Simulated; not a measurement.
**Ag2S: pressure series**

Consider Ag2S in the anti-fluorite structure (space group Fm-3m, No. 225; a model cell, its experimental status unchecked).

```
CELL_PARAMETERS angstrom
      0.00000     3.11814     3.11814
      3.11814     0.00000     3.11814
      3.11814     3.11814     0.00000
ATOMIC_POSITIONS crystal
  S  0.00000 0.00000 0.00000
  Ag 0.25000 0.25000 0.25000
  Ag 0.75000 0.75000 0.75000
```

Cell and atoms are relaxed at each pressure.

The values are results of PBE, PAW, 420 eV (spin-orbit coupling left out), earlier PAW set, not measurements.

| P (GPa) | V (Å³/atom) |
|---|---|
| -2.01 | 20.918 |
| -1.01 | 20.548 |
| 1.80 | 19.689 |
| 4.20 | 19.101 |
| 9.00 | 18.174 |
| 18.00 | 16.937 |
| 30.00 | 15.808 |
| 45.02 | 14.812 |
| 60.00 | 14.070 |

Task: Fit a third-order Birch–Murnaghan equation of state.

Result: Least squares on P(V) = (3B₀/2)[(V₀/V)^(7/3) − (V₀/V)^(5/3)]·[1 + (3/4)(B₀′ − 4)((V₀/V)^(2/3) − 1)] gives V₀ = 20.21 Å³/atom, B₀ = 64 GPa and B₀′ = 5.2.

Load acts through the strain it causes; cell and atoms are relaxed under it. No phonon test of stability was made. No other phases were tried under pressure. All final runs are without spin polarisation. This is not the structure that Ag2S has at room temperature and ambient pressure.
